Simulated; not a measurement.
CuZn (Pm-3m), PBE, DFPT electron-phonon coupling, linearised Boltzmann equation: Condition of this run: functional PBE, cell relaxed with it. phonon-limited resistivity 5.00 μΩ·cm at 300 K, 6.74 μΩ·cm at 400 K, current-weighted mean free path 15.5 nm, Drude plasma energy 9.40 eV.

### Question
What temperature coefficient of resistance follows, and how does it compare with 1/T?

### Answer
(ρ₄₀₀ − ρ₃₀₀)/(100 K × ρ₃₀₀) = 3.48×10⁻³ K⁻¹, against 1/T = 3.33×10⁻³ K⁻¹ for a resistivity proportional to T. It lies higher because phonons are still being populated at 300 K; impurities would add a constant and lower it.

### Question
Estimate the resistivity of a 40 nm square wire with diffuse walls from ρ ≈ ρ₀(1 + 3ℓ/4d).

### Answer
1 + 0.75 × 15.5/40 = 1.29, so ρ ≈ 6.45 μΩ·cm and a line 1 μm long has 40.3 Ω. The formula is the free-electron limit for d well above ℓ; grain boundaries add to it.

### Question
What is the classical skin depth at 100 GHz (nonmagnetic, μ₀ = 1.257×10⁻⁶ H/m)?

### Answer
δ = √(ρ/(π f μ₀)) = 356 nm.

A metal at this level (no band gap). Only scattering by harmonic phonons is included (no impurities, grain boundaries, electron-electron scattering or thermal expansion). Spin-orbit coupling is left out. The squared frequency of the phonon mode least converged on the k mesh is uncertain by about 22 %. Halving the electron mesh (28x28x28) moves the resistivity by up to 7 % at 300 K, the mean free path by up to 7 %. Smearing 0.20 eV; phonons on a 5x5x5 q mesh, which this run doesn't test.
